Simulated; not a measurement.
Consider the energy of one form of YOF over another. The value is E(A) − E(B), in meV per atom.

A: YOF (R-3m), 6 atoms in the cell; this is a cell whose start was taken from, or built on, an entry of a structure database, and that this text hasn't matched to a measured one, k-point mesh 10×10×10 on the run's own vectors.
```yaml
crystal:
  lattice:
    - [-1.90983, 3.30792, 0.00000]
    - [-3.81966, 0.00000, 0.00000]
    - [-1.90983, 1.10264, 6.36967]
  atoms:
    - { symbol: Y, position: [0.25918, 0.25918, 0.22246] }
    - { symbol: Y, position: [0.74082, 0.74082, 0.77754] }
    - { symbol: O, position: [0.37819, 0.37819, 0.86542] }
    - { symbol: O, position: [0.62181, 0.62181, 0.13458] }
    - { symbol: F, position: [0.87008, 0.87008, 0.38977] }
    - { symbol: F, position: [0.12992, 0.12992, 0.61023] }
```

B: YOF (P4/nmm), 6 atoms in the cell; this is a cell whose start was taken from, or built on, an entry of a structure database, and that this text hasn't matched to a measured one, k-point mesh 10×10×6 on the run's own vectors.
```xyz
6
Lattice="3.8599 0.0000 0.0000 0.0000 3.8599 0.0000 0.0000 0.0000 5.5001" Properties=species:S:1:pos:R:3 pbc="T T T"
Y      1.9300     0.0000     3.9026
Y      0.0000     1.9300     1.5974
O      0.0000     0.0000     2.7500
O      1.9300     1.9300     2.7500
F      1.9300     1.9300     0.0000
F      0.0000     0.0000     0.0000
```

Computed with an electronic-structure code (plane waves, PAW), its PAW set soft_1, cutoff 420 eV. The structures are at rest with PBE; other levels are single points on them. HSE06 runs on coarser k-point meshes, mended by the PBE difference between the two meshes. Neutral cells; Fermi-Dirac smearing of at most 0.05 eV in the solids, energies taken to zero width. The lattices are those relaxed with PBE, so at other levels the solids can be strained, which adds to the spread. A dispersion term (D3(BJ), or D4 for r2SCAN) was computed beside these levels and is taken off wherever the name lacks it. Space groups of crystals are read within 0.01 Å. Nuclei at rest; no vibrational terms. The structures are the rest points that the relaxations reached, not proven lowest.

Levels: PBE, PBE+D3(BJ), LDA, RPBE, HSE06, HSE06+D3(BJ).

Which lies lower at each level?

YOF (R-3m) (A): PBE (-8), PBE+D3(BJ) (-12), LDA (-18), HSE06 (-11), HSE06+D3(BJ) (-15); too close to call: RPBE (-1) (values in meV/atom; within 2 meV/atom of zero counts as too close to call). The levels shown span 17 meV/atom, from LDA (-18) to RPBE (-1).

The program is a quantum-chemistry and plane-wave code.
